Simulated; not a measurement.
Take TiO₂ in the anatase structure (space group I4_1/amd, No. 141; a = 3.739 Å, c = 9.455 Å) as the base.

Computed with LDA/PAW, no SOC.

Base values:

The smallest direct gap comes out as 2.44 eV.

Perturbation: every lattice vector is stretched by 0.60 %, atoms relaxed at fixed cell.

Q: How does this affect the energy relative to the base, mean deformation potential ΔEg/Δln V of the fundamental (indirect) gap and smallest direct gap?

A: The energy goes up by 2.4 meV/atom; the mean deformation potential ΔEg/Δln V of the fundamental (indirect) gap comes out as -0.7 eV; the smallest direct gap shrinks by 0.04 eV to 2.40 eV.

The base cell is relaxed; the stretched cell carries an imposed strain. Stability against distortions was not tested. All final runs are without spin polarisation.
